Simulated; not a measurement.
## Elastic constant C11 of fluorite ZrO₂ (high-temperature phase) at several levels of theory

No measured value is used here.

```tsv
level (code)	value (GPa)	cell (Å³/atom)
PBE	521	11.16
PBE-D3(BJ)	?	10.97
PBE0	580	10.86
```

Q: What belongs in the gaps?

A: 
- PBE-D3(BJ), value (GPa): 536

PBE, PBE-D3(BJ), PBE0: symmetry holds this phase in the static calculation, where it need not be a minimum. PBE-D3(BJ): the dispersion coefficients are held fixed in the derivatives. Each level is taken at its own relaxed cell. The program's density-functional and Hartree–Fock values are scalar-relativistic unless marked +SOC, with PAW data made under PBE.
